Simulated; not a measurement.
Starting structure for W on the 1x1 (10-10) surface of wurtzite AlN (cut with top plane Al + N), one in a 2x1 cell, started at the site 'bridge Al-Al-Al-N (span 3.1 Å)'.

Host crystal: wurtzite AlN, with a band gap (PBE, scalar-relativistic without spin-orbit coupling).

```
CELL_PARAMETERS angstrom
      6.26051     0.00000     0.00000
      0.00000     5.01816     0.00000
      0.00000     0.00000    28.50000
ATOMIC_POSITIONS crystal
  Al 0.25000 0.02241 0.35083
  Al 0.75000 0.02241 0.35083
  N  0.25000 0.37314 0.34316
  N  0.75000 0.37314 0.34316
  Al 0.00000 0.48987 0.37024
  Al 0.50000 0.48987 0.37024
  N  0.00000 0.87145 0.37292
  N  0.50000 0.87145 0.37292
  Al 0.00000 0.99850 0.43815
  Al 0.50000 0.99850 0.43815
  N  0.00000 0.37756 0.43675
  N  0.50000 0.37756 0.43675
  Al 0.25000 0.49439 0.46754
  Al 0.75000 0.49439 0.46754
  N  0.25000 0.87668 0.46832
  N  0.75000 0.87668 0.46832
  Al 0.25000 0.99439 0.53246
  Al 0.75000 0.99439 0.53246
  N  0.25000 0.37668 0.53168
  N  0.75000 0.37668 0.53168
  Al 0.00000 0.49850 0.56185
  Al 0.50000 0.49850 0.56185
  N  0.00000 0.87756 0.56325
  N  0.50000 0.87756 0.56325
  Al 0.00000 0.98987 0.62976
  Al 0.50000 0.98987 0.62976
  N  0.00000 0.37145 0.62708
  N  0.50000 0.37145 0.62708
  Al 0.25000 0.52241 0.64917
  Al 0.75000 0.52241 0.64917
  N  0.25000 0.87314 0.65684
  N  0.75000 0.87314 0.65684
  W  0.00000 0.68066 0.73052
```

Calculation: PBE (plane waves to 420 eV, PAW).

Slab: 33 atoms, 8.9 Å thick at the start under the adsorbate (thin: gaps and levels are the slab's own); k 3x4x1, smearing 0.01 eV, dipole-corrected; 16 atoms held, the rest relaxed; symmetry of the start imposed; spin-polarised, no spin-orbit, no U, no dispersion correction. Held atoms (counted from 1): 1, 2, 3, 4, 5, 6, 7, 8, 9, 10, 11, 12, 13, 14, 15, 16.

Question: Which atoms move most when this structure relaxes, how far, and what energy is gained?

Answer: the energy falls by 2.30 eV. The run ends with a moment of 2.0 μB a cell. At the end it is bonded to 3 Al + 2 N. In PBE it is, or lies within 0.03 eV of, the lowest of the starts that converged. Moves over a fifth of the largest (Å, atoms counted from 1):

```json
[
 {"atom": "W33", "Δx": "0.00", "Δy": "0.61", "Δz": "-0.65"},
 {"atom": "Al29", "Δx": "-0.09", "Δy": "-0.18", "Δz": "0.29"},
 {"atom": "Al30", "Δx": "0.09", "Δy": "-0.18", "Δz": "0.29"},
 {"atom": "Al25", "Δx": "0.00", "Δy": "0.08", "Δz": "-0.23"}
]
```

Path of the relaxation:

```
step  E − E_final (eV)
----  ----------------
1                2.299
2                1.955
3                1.484
4                0.875
5                0.354
6                0.035
7                0.003
8                0.000
```
